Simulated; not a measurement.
CsH (Fm-3m): ε∞ = 2.862, static ε₀ = 8.652, effective LO energy 86.6 meV, electron mass 0.456 mₑ (band masses from PBEsol with spin-orbit coupling, rigid bands, cell and atoms relaxed with PBEsol; dielectric constants and zone-centre modes from r2SCAN run with an electronic-structure code on its own relaxed cell).

Task: Work out the Fröhlich coupling α = (1/ε∞ − 1/ε₀) √(m Ry/ħω_LO) and what it means for transport at 300 K.

Result: 1/ε∞ − 1/ε₀ = 0.234 and √(m × 13.606 eV/ħω) = 8.46, so α = 1.98; in weak coupling the polaron mass is about m(1 + α/6). No mobility is given: intermediate coupling to a stiff mode, where neither simple mobility formula holds.

Model: isotropic Fröhlich coupling of one parabolic band to one effective longitudinal optical (LO) phonon, from the dielectric constants and phonon modes at the zone centre, chosen so that α equals the sum over the polar modes. Acoustic, nonpolar, intervalley and impurity scattering are left out, and they lower the mobility further; with several valleys or bands the averaged mass is a rough stand-in. Semilocal functionals tend to overestimate ε∞, which makes α low and the mobility high.

Formula and space group known from diffraction (Crystallography Open Database), not checked to be the room-temperature form: CsH (Fm-3m).
